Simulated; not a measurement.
# A computed series for Ge: response to strain

Base system: Ge in the diamond structure (space group Fd-3m, No. 227; a = 5.762 Å). Axes: x, y, z lie along the cube axes.

Strains are applied to the cell and any free atomic positions relax; under biaxial strain the out-of-plane vector relaxes too.

The values are results of PBE, no spin-orbit coupling, not measurements.

Candidates:
(a) biaxial strain −0.42 %, plane normal [111], relaxed out of plane
(b) biaxial strain −1.25 %, plane normal [111], relaxed out of plane
(c) biaxial strain +1.67 %, plane normal [111], relaxed out of plane

Notes on the quantities. energy relative to the base: free energy F.

Problem. Order them by energy relative to the base, highest first.

Solution. (c) biaxial strain +1.67 %, plane normal [111], relaxed out of plane (+5.7 meV/atom), (b) biaxial strain −1.25 %, plane normal [111], relaxed out of plane (+3.5 meV/atom), (a) biaxial strain −0.42 %, plane normal [111], relaxed out of plane (+0.4 meV/atom)

Stability against distortions was not tested.
